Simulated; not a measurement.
BAs, response to strain

Base system: BAs in the zinc blende structure (space group F-43m, No. 216; a = 4.7322 Å). Axes: x, y, z lie along the cube axes.

Strains are applied to the cell and any free atomic positions relax.

Computed with LDA (plane waves to 420 eV, PAW, scalar-relativistic without spin-orbit coupling).

Notes on the quantities. energy relative to the base: free energy F.

```json
[
 {"uniaxial strain ε_zz (%)": "-3", "energy relative to the base (meV/atom)": "11.0"},
 {"uniaxial strain ε_zz (%)": "-2.5", "energy relative to the base (meV/atom)": "7.6"},
 {"uniaxial strain ε_zz (%)": "-2", "energy relative to the base (meV/atom)": "4.9"},
 {"uniaxial strain ε_zz (%)": "-1.5", "energy relative to the base (meV/atom)": "?"},
 {"uniaxial strain ε_zz (%)": "-1", "energy relative to the base (meV/atom)": "1.2"},
 {"uniaxial strain ε_zz (%)": "-0.5", "energy relative to the base (meV/atom)": "0.3"},
 {"uniaxial strain ε_zz (%)": "0", "energy relative to the base (meV/atom)": "0.0"}
]
```

**Question.** Fit ΔE = Aε² + Bε³ (ε in %) to the rows shown and predict the withheld row.

**Answer.** Least squares on the printed values gives A = 1.21 and B = -0.0032 meV/atom (largest residual 0.0 meV/atom); this predicts 2.7 meV/atom, and the run gives 2.7 meV/atom, in agreement.

No phonon test of stability was made.

The program is a code for electronic structure.
